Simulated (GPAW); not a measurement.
Input and output of a self-consistent single point for CaSe (Fm-3m, 2 atoms in the cell) (GPAW).

Method: PBE, GPAW PAW datasets PBE (gpaw-data 1.0.1) (plane waves; GPAW).

```
CELL_PARAMETERS angstrom
      0.00000     3.04004     3.04004
      3.04004     0.00000     3.04004
      3.04004     3.04004     0.00000
ATOMIC_POSITIONS crystal
  Ca 0.00000 0.00000 0.00000
  Se 0.50000 0.50000 0.50000
```

Reference input (self-consistent single point, DFT PBE, plane waves, GPAW PAW datasets PBE (gpaw-data 1.0.1)): mode = pw; ecut = 550 eV; xc = PBE; kpts = 6 6 6; mesh shift (steps) = 0 0 0; occupations.name = fermi-dirac; occupations.width = 0 eV; nbands = -8; convergence.forces = 0.001 eV/Å; convergence.bands = -6; symmetry.symmorphic = false; symmetry.tolerance = 0.0005. This run's input differs from it in these lines:

```diff
@@ -14,3 +14,3 @@
             xc='PBE',
-            kpts={'size': (6, 6, 6), 'gamma': True},
+            kpts={'size': (4, 4, 4), 'gamma': True},
             occupations=FermiDirac(0.0),
```

The program printed (abridged):

```
     iter     time        total  log10-change:
                         energy   eigst   dens  force
iter:   1 --:--:--    -9.536027   +1.45
iter:   2 --:--:--    -9.577875   +0.21  -1.18
iter:   3 --:--:--    -9.510726   -0.31  -1.22
iter:   4 --:--:--    -9.520909   -0.92  -1.48
iter:   5 --:--:--    -9.540289   -1.56  -1.59
iter:   6 --:--:--    -9.534709   -1.86  -2.24
iter:   7 --:--:--    -9.534604c  -2.51  -2.96
iter:   8 --:--:--    -9.534548c  -3.14  -3.04
iter:   9 --:--:--    -9.534547c  -4.05  -3.54
iter:  10 --:--:--    -9.534546c  -4.83  -3.53
iter:  11 --:--:--    -9.534548c  -5.74  -3.64
iter:  12 --:--:--    -9.534548c  -6.40  -4.45c
iter:  13 --:--:--    -9.534548c  -7.32  -4.91c
iter:  14 --:--:--    -9.534548c  -8.02c -4.92c
iter:  15 --:--:--    -9.534548c  -8.35c -5.05c -23.64c
Converged after 15 iterations.

Dipole moment: (-0.000000, 0.000000, 0.000000) |e|*Ang

Energy contributions relative to reference atoms: (reference = -84614.401363)

Kinetic:         +8.268369
Potential:       -6.875449
External:        +0.000000
XC:             -10.383903
Entropy (-ST):   +0.000000
Local:           -0.543565
SIC:             +0.000000
--------------------------
Free energy:     -9.534548
Extrapolated:    -9.534548

Showing only first 2 kpts
 Kpt  Band  Eigenvalues  Occupancy
  0     6      3.79007    2.00000
  0     7      3.79007    2.00000
  0     8      6.71609    0.00000
  0     9      7.49855    0.00000

  1     6      3.24235    2.00000
  1     7      3.24235    2.00000
  1     8      6.63075    0.00000
  1     9      7.93828    0.00000

Fermi level: 4.89502

Gap: 2.210 eV
Transition (v -> c):
   [... lines left out ...]
Direct/indirect transitions are different
Direct gap: 2.926 eV
Transition at: (s=0, k=0, n=7, [0.00, 0.00, 0.00])
Energy (eV): -9.534548

Forces in eV/Ang:
  0 Ca   -0.00000    0.00000    0.00000
  1 Se    0.00000   -0.00000    0.00000

Stress tensor:
     0.014681     0.000000     0.000000
     0.000000     0.014681    -0.000000
     0.000000    -0.000000     0.014681
Stress (GPa, Voigt): [ 2.3522  2.3522  2.3522 -0.      0.      0.    ]
```

The run converged in 15 iterations. GPAW prints stress with tension positive. Against the reference run the free energy rises by 6.3 meV/atom, the pressure moves little (-2.43 to -2.35 GPa) and the gap on the mesh moves little (2.218 to 2.210 eV).

The starting cell comes from a database of computed structures (which also holds hypothetical and non-ambient phases and stackings), without a prior relaxation at this level. Its lattice was rescaled by a random factor within 2.5 % of one.
